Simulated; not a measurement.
Start from an 18-atom supercell of WSi2 (space group I4/mmm, No. 139; a = 3.203 Å, c = 7.816 Å) at its relaxed geometry.

Method: PBEsol, PAW, cutoff 420 eV, no spin-orbit coupling, earlier PAW set.

For the base:

```
Quantity   Result
--------  -------
Pressure  0.0 GPa
```

It is then changed as follows: one H atom is added in an open site, starting 1.68 Å from the nearest host atom, atoms relaxed at fixed cell, starting from a slightly rattled geometry.

### Question
How does this affect the largest displacement of a host atom from its site in the perfect cell, pressure and final site of the added atom?

### Answer
The largest displacement of a host atom from its site in the perfect cell amounts to 0.15 Å; the pressure goes from zero to 3.3 GPa; the final site of the added atom comes out as 2 W at 1.85 Å (bent).

The cell is small, so the values are those of an ordered compound at a high defect concentration; dilute-limit values will differ. All final runs are without spin polarisation. The defect cell is not spin-polarised.
